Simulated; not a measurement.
The reference is TaC in the rock salt structure (space group Fm-3m, No. 225; a = 4.463 Å; relaxed with 0.1 eV smearing). Axes: x, y, z lie along the cube axes.

Level of theory: DFT with r2SCAN, PAW potentials and a 500 eV plane-wave cutoff, no spin-orbit coupling, earlier PAW set.

Before the change:

The pressure comes out as 0.0 GPa.

The change: biaxial strain −3.51 %, plane normal [001], relaxed out of plane (Cartesian); in-plane vectors clamped, the third vector and the atoms free.

### Question
Estimate the effect on the energy relative to the base, pressure and out-of-plane strain.

### Answer
The energy grows by 81 meV/atom; the pressure (mean of the normal stresses, compression positive) goes from zero to 24.2 GPa; the out-of-plane strain amounts to +1.33 %.

Whether these cells are dynamically stable was not tested. All final runs are without spin polarisation. An odd electron count without spin: TaC.
